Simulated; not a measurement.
```
CELL_PARAMETERS angstrom
      5.39552     0.01155    -0.02751
      0.02240    10.49861    -0.08311
     -0.02669    -0.04174     5.30321
ATOMIC_POSITIONS crystal
  Ce 0.51281 0.37874 0.29880
  Zr 0.53159 0.86407 0.25542
  Ce 0.99832 0.37832 0.79480
  Zr 0.96437 0.86711 0.75674
  Ce 0.49337 0.11986 0.79798
  Zr 0.46583 0.63927 0.74991
  Zr 0.02228 0.13096 0.28389
  Zr 0.03746 0.63967 0.24902
  O  0.82665 0.48981 0.12958
  O  0.82912 0.97937 0.08166
  O  0.67753 0.48697 0.63270
  O  0.64512 0.95801 0.58662
  O  0.12456 0.02106 0.61205
  O  0.20467 0.52283 0.52103
  O  0.33076 0.01631 0.13804
  O  0.30213 0.52231 0.02041
  O  0.26902 0.25566 0.53939
  O  0.28107 0.76555 0.50093
  O  0.23226 0.25314 0.05071
  O  0.22041 0.76594 0.00041
  O  0.74907 0.23898 0.04372
  O  0.71708 0.73904 0.99825
  O  0.77674 0.23347 0.53109
  O  0.78779 0.73356 0.49884
```

Methods: PBE (plane waves to 420 eV, PAW); HSE06 (plane waves to 420 eV, PAW). Geometries and values that name no level are of the first. No spin–orbit coupling; the runs are not spin-polarised; PBE gaps are too small against experiment; cerium has no Hubbard term. Its k-point mesh 4×2×4, Fermi–Dirac width 0.01 eV. HSE06 ran on meshes of its own (3×2×3); its edges and gaps are taken over the mesh and over extra points off it, mostly where PBE has its edges.

Give the composition and order of this alloy cell, and its volume, bond lengths and gap.

A 24-atom cell of (Zr,Ce)O2 started in the polar orthorhombic (Pca2_1) structure, site fractions Zr 0.625, Ce 0.375, short-range order +0.20 among the nearest mixed sites of the first mixed sublattice (0 is random, a negative value favours unlike neighbours), space group P1 at the end.
| Item | Value |
|---|---|
| volume per atom | 12.52 Å³ |
| O–Zr bonds (within 1.22 times the sum of covalent radii) | 2.195 Å on average, from 2.003 to 2.426 (35) |
| Ce–O bonds (within 1.22 times the sum of covalent radii) | 2.370 Å on average, from 2.182 to 2.777 (24) |
| check of the structure type | not passed: over a tenth of the atoms count other neighbours than the ideal type within 1.2 times their shortest bond (scaled by covalent radii), so no mixing enthalpy is given |
| PBE gap over the mesh and listed points off it | 1.80 eV |
| HSE06 gap (3×2×3 mesh) | 3.44 eV |
